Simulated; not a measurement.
Structures of equal composition on the (111) surface of diamond (C plane on top): (√3x√3)R30° Ag adatom at H3; (√3x√3)R30° Ag adatom at T4. The slabs share one bottom face, and each structure is named by its start. These are constructed structures in small cells; real faces may alloy, dewet or reconstruct in larger ones, and not all known structures of the face are among them. Slabs of about 9 Å, Fermi-Dirac smearing of 0.025 eV. Bottom of the slabs: H caps. Relaxed from the named starts with such symmetry as they have, on meshes of like density; energies extrapolated to zero smearing; spin only where a row says so; no spin-orbit coupling, no U. Brackets mark spin-polarised runs, whose order is one that fits the cell. Where a second, spin-polarised start was run, the lower counts.

All values below come from PBE (plane waves to 420 eV, PAW).

**Question.** Rank these by energy per 1x1 cell (lowest first), as PBE gives it.

**Answer.** (√3x√3)R30° Ag adatom at T4 (0.000 eV, no gap on the mesh), (√3x√3)R30° Ag adatom at H3 (0.038 eV, no gap on the mesh)
